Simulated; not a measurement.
## Pt: response to strain

Base system: Pt in the fcc (Cu type) structure (space group Fm-3m, No. 225; a = 3.920 Å; relaxed with 0.1 eV smearing).

Strains are applied to the cell and any free atomic positions relax.

Computed with DFT with PBEsol, PAW potentials and a 420 eV plane-wave cutoff, no SOC.

Candidates:
(a) isotropic strain +2.50 %
(b) isotropic strain +1.00 %
(c) isotropic strain +1.50 %
(d) isotropic strain −0.50 %

Notes on the quantities. energy relative to the base: free energy F.

Q: Order them by energy relative to the base, highest first.

A: (a) isotropic strain +2.50 % (+68 meV/atom), (c) isotropic strain +1.50 % (+25 meV/atom), (b) isotropic strain +1.00 % (+12 meV/atom), (d) isotropic strain −0.50 % (+3.1 meV/atom)

Whether these cells are dynamically stable was not tested. All final runs are without spin polarisation. Pt lies near a magnetic instability that expansion can trigger; it was not tested.
